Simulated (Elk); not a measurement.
**Several settings converged on Lu (P-3m1, 2 atoms in the cell)**

```
Lu
1.0
    1.74125    -3.01593     0.00000
    1.74125     3.01593     0.00000
    0.00000     0.00000     5.52225
Lu
2
Cartesian
  1.74125   1.00531   1.43056
  1.74125  -1.00531   4.14169
```

Base method: Elk with PBE, all-electron FP-LAPW, Elk's shipped species files, LAPW+lo basis.

Base settings: xctype = 20; rgkmax = 7.5; stype = 3; swidth = 0.00367493 Ha; ngridk = 4 4 2; gmaxvr = 16 1/bohr; nxoapwlo = 1.

**The density cutoff**

The second cell is the first with its lattice scaled by 0.98. Elk raises gmaxvr to at least twice the plane-wave cutoff of the orbitals, so the row set to 4.6 1/bohr in fact ran at a higher cutoff.

The mesh stays at the base's, so the ladder's end is converged at best in this setting alone.

Only quantities that move along the ladder and can be compared are tabulated.

```tsv
gmaxvr	free energy less the last step's (meV/atom)	energy of the compressed cell less the first (meV/atom)
4.6 1/bohr	1.94	29.32
5.4 1/bohr	2.26	29.37
6 1/bohr	0.53	30.69
6.6 1/bohr	1.67	30.39
7.6 1/bohr	1.72	30.22
8.5 1/bohr	1.24	30.30
9.3 1/bohr	0.92	30.23
10.7 1/bohr	0.94	30.20
16 1/bohr	0.00	30.18
```

The energy difference between the two cells stays within 1 meV/atom of the last step's in every row, the total only from 9.3 1/bohr on: much of the error is common to both cells and cancels.

**The setting lmaxapw**

The mesh stays at the base's, so the ladder's end is converged at best in this setting alone.

Only quantities that move along the ladder and can be compared are tabulated.

| lmaxapw | free energy less the last step's (meV/atom) |
|---|---|
| 6 | -12.30 |
| 7 | -6.19 |
| 9 | -0.56 |
| 10 | -0.10 |
| 12 | 0.00 |

Coarsest lmaxapw that holds the free energy within 5 meV/atom of the last step, with all finer ones: 9; the step before is off by 6.2 meV/atom.

On the base run: the starting cell has typed, rounded lattice constants, without a prior relaxation at this level. Its lattice was rescaled by up to half a per cent. One atom was moved a little off its site on purpose. Values depend on the basis (sphere radii, cutoffs, local orbitals), which need not be converged. Without a gap this mesh is coarse (it stands for a supercell whose shortest vector is 11 Å).

Left out of this page: 1 run of the series failed or unconverged; 1 run of the series outside the window shown, repeating another row's setting, or not comparable.
